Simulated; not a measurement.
A 63-atom cell of As on the Ca site + O vacancy in rock-salt CaO, charge 0, off equilibrium (a step of a relaxation). Method: PBE, PAW (plane waves to 420 eV). 2×2×2 shifted k-points, spin-polarised from a moment of 1 μB. The relaxation began from host sites, with small random moves.

```
63
Lattice="9.662 0.000 0.000 0.000 9.662 0.000 0.000 0.000 9.662" Properties=species:S:1:pos:R:3 pbc="T T T"
As     0.016     0.030     0.204
Ca    -0.009     2.433     2.352
Ca     2.455     0.019     2.371
Ca     2.385     2.396     0.006
O      0.019     2.474    -0.050
O      2.435    -0.001    -0.021
O      2.412     2.371     2.426
Ca    -0.012    -0.014     4.962
Ca    -0.001     2.409     7.239
Ca     2.391    -0.015     7.237
Ca     2.415     2.423     4.847
O      0.029     0.028     7.147
O     -0.003     2.388     4.801
O      2.422     0.012     4.799
O      2.417     2.418     7.254
Ca    -0.014     4.838     0.004
Ca    -0.012     7.203     2.401
Ca     2.416     4.820     2.415
Ca     2.420     7.258    -0.010
O      0.004     4.820     2.425
O      0.015     7.205     0.049
O      2.419     4.853     0.005
O      2.414     7.214     2.426
Ca     0.003     4.821     4.833
Ca     0.009     7.303     7.268
Ca     2.411     4.832     7.243
Ca     2.418     7.257     4.830
O     -0.002     4.843     7.255
O      0.009     7.222     4.834
O      2.414     4.825     4.828
O      2.427     7.235     7.253
Ca     4.781     0.009    -0.001
Ca     4.816     2.413     2.411
Ca     7.228    -0.011     2.402
Ca     7.261     2.415    -0.007
O      4.847     0.000     2.406
O      4.865     2.410     0.008
O      7.242     0.001     0.046
O      7.270     2.391     2.389
Ca     4.844    -0.006     4.830
Ca     4.830     2.423     7.248
Ca     7.295     0.010     7.260
Ca     7.238     2.414     4.838
O      4.843     0.004     7.256
O      4.829     2.416     4.823
O      7.246     0.018     4.859
O      7.239     2.412     7.241
Ca     4.844     4.822    -0.010
Ca     4.812     7.248     2.439
Ca     7.262     4.857     2.415
Ca     7.296     7.266     0.002
O      4.840     4.819     2.409
O      4.835     7.254     0.011
O      7.243     4.824     0.015
O      7.243     7.258     2.411
Ca     4.833     4.838     4.833
Ca     4.843     7.244     7.242
Ca     7.244     4.831     7.257
Ca     7.264     7.259     4.815
O      4.826     4.834     7.246
O      4.837     7.247     4.835
O      7.244     4.824     4.829
O      7.251     7.255     7.242
```

Task: Which atoms (counted from 1) feel the largest forces, and how much energy is released by the end of this relaxation?

Result: 
| atom | Fx | Fy | Fz | size (eV/Å) |
|---|---|---|---|---|
| O12 | -0.08 | -0.11 | -1.15 | 1.15 |
| As1 | 0.03 | 0.19 | 0.98 | 1.00 |
| O5 | -0.27 | 0.94 | -0.05 | 0.98 |
| O21 | 0.07 | -0.91 | -0.03 | 0.91 |
| Ca32 | 0.54 | -0.10 | -0.19 | 0.58 |
Relaxation lowers the energy by 0.95 eV.
